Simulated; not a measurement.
zinc blende HgTe, (111) cell, on its own PBE lattice.

```
CELL_PARAMETERS angstrom
      4.70305     0.00000     0.00000
     -2.35152     4.07296     0.00000
      0.00000     0.00000    11.51859
ATOMIC_POSITIONS crystal
  Hg 0.00000 0.00000 0.00001
  Te 0.00000 0.00000 0.24999
  Hg 0.33333 0.66667 0.33334
  Te 0.33333 0.66667 0.58333
  Hg 0.66667 0.33333 0.66667
  Te 0.66667 0.33333 0.91666
```

Methods: PBE (plane waves to 420 eV, PAW); PBE with spin-orbit coupling (plane waves to 420 eV, PAW); HSE06 (plane waves to 420 eV, PAW). Geometries and values that name no level are of the first. Values not marked SOC have no spin–orbit coupling. Its k-point mesh 9×9×3, Fermi–Dirac width 0.01 eV. HSE06 ran on meshes of its own (6×6×2); its edges and gaps are taken over the mesh and over extra points off it, mostly where PBE has its edges.

All levels ran on one geometry.

```
level     mesh    gap (eV)  valence edge over the mean potential (eV)  conduction edge (eV)
-------  -----  ----------  -----------------------------------------  --------------------
PBE      9×9×3  under 0.05                                          –                     –
HSE06    6×6×2  under 0.05                                          –                     –
PBE+SOC  9×9×3  under 0.05                                          –                     –
```
